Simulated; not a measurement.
Start of a relaxation of (Ga,In)P alloy cell GaInP2 (zinc blende start), prepared with a machine-learned potential:

```
CELL_PARAMETERS angstrom
     -5.68919     5.68943     5.68943
      5.68919    -5.68943     5.68943
      5.68919     5.68943    -5.68943
ATOMIC_POSITIONS crystal
  Ga 0.00000 0.25000 0.75000
  Ga 0.00000 0.50000 0.50000
  Ga 0.00000 0.75000 0.25000
  In 0.25000 0.00000 0.75000
  Ga 0.00000 0.00000 0.00000
  In 0.25000 0.25000 0.50000
  In 0.25000 0.50000 0.25000
  Ga 0.50000 0.75000 0.75000
  In 0.25000 0.75000 0.00000
  Ga 0.50000 0.00000 0.50000
  Ga 0.50000 0.25000 0.25000
  In 0.75000 0.50000 0.75000
  Ga 0.50000 0.50000 0.00000
  In 0.75000 0.75000 0.50000
  In 0.75000 0.00000 0.25000
  In 0.75000 0.25000 0.00000
  P  0.25000 0.48859 0.98859
  P  0.25000 0.73859 0.73859
  P  0.25000 0.98859 0.48859
  P  0.50000 0.26141 0.01141
  P  0.25000 0.23859 0.23859
  P  0.50000 0.51141 0.76141
  P  0.50000 0.76141 0.51141
  P  0.75000 0.98859 0.98859
  P  0.50000 0.01141 0.26141
  P  0.75000 0.23859 0.73859
  P  0.75000 0.48859 0.48859
  P  0.00000 0.76141 0.01141
  P  0.75000 0.73859 0.23859
  P  0.00000 0.01141 0.76141
  P  0.00000 0.26141 0.51141
  P  0.00000 0.51141 0.26141
```

The numbers are results of PBE (plane waves to 420 eV, PAW), not measurements. No spin–orbit coupling. Its k-point mesh 3×3×3, Fermi–Dirac width 0.01 eV.

Held fixed: nothing of the cell; free forces relaxed under 0.03 eV/Å.

Problem. What does it relax into, and how much energy is released?

Solution. The energy falls by 0.100 eV, and the end has space group P-4m2, which the start had and the run cannot lower.

```
CELL_PARAMETERS angstrom
     -5.76382     5.71823     5.71823
      5.76382    -5.71823     5.71823
      5.76382     5.71823    -5.71823
ATOMIC_POSITIONS crystal
  Ga 0.00000 0.25000 0.75000
  Ga 0.00000 0.50000 0.50000
  Ga 0.00000 0.75000 0.25000
  In 0.25000 0.00000 0.75000
  Ga 0.00000 0.00000 0.00000
  In 0.25000 0.25000 0.50000
  In 0.25000 0.50000 0.25000
  Ga 0.50000 0.75000 0.75000
  In 0.25000 0.75000 0.00000
  Ga 0.50000 0.00000 0.50000
  Ga 0.50000 0.25000 0.25000
  In 0.75000 0.50000 0.75000
  Ga 0.50000 0.50000 0.00000
  In 0.75000 0.75000 0.50000
  In 0.75000 0.00000 0.25000
  In 0.75000 0.25000 0.00000
  P  0.25000 0.48959 0.98959
  P  0.25000 0.73959 0.73959
  P  0.25000 0.98959 0.48959
  P  0.50000 0.26041 0.01041
  P  0.25000 0.23959 0.23959
  P  0.50000 0.51041 0.76041
  P  0.50000 0.76041 0.51041
  P  0.75000 0.98959 0.98959
  P  0.50000 0.01041 0.26041
  P  0.75000 0.23959 0.73959
  P  0.75000 0.48959 0.48959
  P  0.00000 0.76041 0.01041
  P  0.75000 0.73959 0.23959
  P  0.00000 0.01041 0.76041
  P  0.00000 0.26041 0.51041
  P  0.00000 0.51041 0.26041
```
